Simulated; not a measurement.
Base system: ZnSnP$_{2}$ in the chalcopyrite structure (space group I-42d, No. 122; a = 5.7024 Å, c = 11.4360 Å).

(Cell as relaxed with PBE.)

Levels (PAW, earlier PAW set): PBE (420 eV, spin-orbit coupling left out); r2SCAN (500 eV, no spin-orbit coupling).

Each level relaxes its own structure.

| base | PBE | r2SCAN |
|---|---|---|
| volume per atom | 23.24 Å³ | 22.61 Å³ |
| lattice parameter a | 5.702 Å | 5.651 Å |
| band gap | 0.68 eV | 1.24 eV |

One thing is altered: hydrostatic tension (pressure −2 GPa).

| quantity | PBE | r2SCAN |
|---|---|---|
| band gap | 0.51 eV | (withheld) |
| shortest interatomic distance | 2.431 Å | (withheld) |
| shift of the gap caused by the change | -0.16 eV | (withheld) |

Problem. What does r2SCAN give?

Solution. 
- band gap, r2SCAN: 1.09 eV
- shortest interatomic distance, r2SCAN: 2.407 Å
- shift of the gap caused by the change, r2SCAN: -0.15 eV

PBE's band gap lies 0.58 eV below r2SCAN's; PBE's shortest interatomic distance lies 0.024 Å above r2SCAN's (1.0 %). Neither level is exact; r2SCAN is the comparison here, not a measurement.

Load acts through the strain it causes; cell and atoms are relaxed under it. Gaps are Kohn–Sham eigenvalue differences; semilocal functionals usually give less than the measured gap. Stability against distortions was not tested.
